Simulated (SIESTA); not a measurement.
## Sensitivity of a calculation on Mg2Bi2Ca (P-3m1, 5 atoms in the cell) to its settings

```cif
data_Bi2CaMg2
_chemical_formula_sum 'Mg2 Bi2 Ca1'
_space_group_name_H-M_alt 'P 1'
_space_group_IT_number 1
_cell_length_a 4.73000
_cell_length_b 4.73000
_cell_length_c 7.68000
_cell_angle_alpha 90.000
_cell_angle_beta 90.000
_cell_angle_gamma 120.000
loop_
_space_group_symop_operation_xyz
  'x, y, z'
loop_
_atom_site_label
_atom_site_type_symbol
_atom_site_fract_x
_atom_site_fract_y
_atom_site_fract_z
_atom_site_occupancy
Mg1 Mg 0.33333 0.66667 0.62990 1
Mg2 Mg 0.66667 0.33333 0.37010 1
Bi1 Bi 0.33333 0.66667 0.24220 1
Bi2 Bi 0.66667 0.33333 0.75780 1
Ca1 Ca 0.00000 0.00000 0.00000 1
```

Base run A: LDA PW92, numerical atomic orbitals DZP, PseudoDojo LDA standard norm-conserving potentials (rewritten from UPF to PSML) (SIESTA 5.4.2), self-consistent single point.

Its settings: XC.functional = LDA; XC.authors = PW92; potentials = PseudoDojo LDA standard; PAO.BasisSize = DZP; PAO.EnergyShift = 0.01 Ry; MeshCutoff = 300 Ry; kgrid.MonkhorstPack = 8 8 4; OccupationFunction = FD; ElectronicTemperature = 1578.21 K; MaxSCFIterations = 150; SCF.Mixer.Method = Broyden; SCF.Mixer.Weight = 0.1; SCF.Mixer.History = 8; SCF.DM.Tolerance = 1.0E-04.

The starting cell comes from a database of published, mostly measured structures (it also holds non-ambient and calculated ones), without a prior relaxation at this level. Spin-orbit coupling is off. Values carry the incompleteness of an atom-centred basis. The basis of the alkali or alkaline-earth atoms may lack their empty d shell, which can raise the gap.

ΔF is the free energy per atom less that of run A. A dash stands where there is no value to compare (another energy zero or no entropy term, no result, no spin, no clean gap, or a mesh too coarse for one). 

Run A gave: pressure (GPa) 1.18; largest force (eV/Å) 0.070; gap on the mesh (eV) 0.367; k-points 150.

Runs:
- B: kgrid.MonkhorstPack: 8 8 4 → 6 6 3 shifted by 0.5 0.5 0.5
- C: MeshCutoff: 300 Ry → 120 Ry
- D: SCF.DM.Tolerance: 1.0E-04 → default; SCF.DM.Converge: default → false; SCF.H.Converge: default → false; SCF.FreeE.Converge: default → true; SCF.FreeE.Tolerance: default → 1.0E-10 eV
- E: MaxSCFIterations: 150 → 300; SCF.Mixer.History: 8 → 5
- F: PAO.EnergyShift: 0.01 Ry → 0.002 Ry
- G: MaxSCFIterations: 150 → 300; SCF.Mix: default → density
- H: MaxSCFIterations: 150 → 300; SCF.Mixer.Weight: 0.1 → 0.01

Problem. What does run C change against A?

Solution. The free energy drops by 2.3 meV/atom, the pressure hardly changes (1.18 to 1.23 GPa), the largest force goes from 0.070 to 0.096 eV/Å and the gap on the mesh stays at 0.367 eV.

Problem. What does run F change against A?

Solution. The free energy drops by 546 meV/atom, the pressure goes from 1.18 to 2.01 GPa and the largest force goes from 0.070 to 0.100 eV/Å.

Problem. What does run B change against A?

Solution. The free energy drops by 2.8 meV/atom, the pressure hardly changes (1.18 to 1.17 GPa), the largest force hardly changes (0.070 to 0.068 eV/Å) and the gap on the mesh goes from 0.367 to 1.264 eV. That jump is an artefact of sampling: the shifted mesh leaves out Γ, which A's mesh holds, so it misses band edges and overstates the gap.

```
run  ΔF (meV/atom)  pressure (GPa)  largest force (eV/Å)  gap on the mesh (eV)  k-points
---  -------------  --------------  --------------------  --------------------  --------
A             0.00            1.18                 0.070                 0.367       150
B             -2.8            1.17                 0.068                 1.264        54
C             -2.3            1.23                 0.096                 0.367       150
D             0.00            1.18                 0.070                 0.367       150
E             0.00            1.18                 0.070                 0.367       150
F           -546.5            2.01                 0.100                     –       150
G             0.00            1.18                 0.070                 0.367       150
H             0.00            1.18                 0.070                 0.367       150
```
